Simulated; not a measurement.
## How the band gap of cubic perovskite RbCaF₃ (cubic form, which distorts at low temperature) moves with the method

No measured value is used here.

```csv
level (code),value (eV)
LDA+SOC,6.25 (indirect)
PBEsol+SOC,6.45 (indirect)
r²SCAN+SOC,7.42 (indirect)
HSE06+SOC,8.66 (indirect)
Hartree–Fock,18.24
```

Computed values are for a static lattice. Spin–orbit coupling is included only where a level's name says +SOC; with heavier elements it mostly lowers gaps and can invert bands.  Values are at a fixed cell, not relaxed at this level and not confirmed as the measured one. Cutoffs and k meshes differ between the levels. The program's density-functional and Hartree–Fock values are scalar-relativistic unless marked +SOC, with PAW data made under PBE.

The program is a first-principles code.
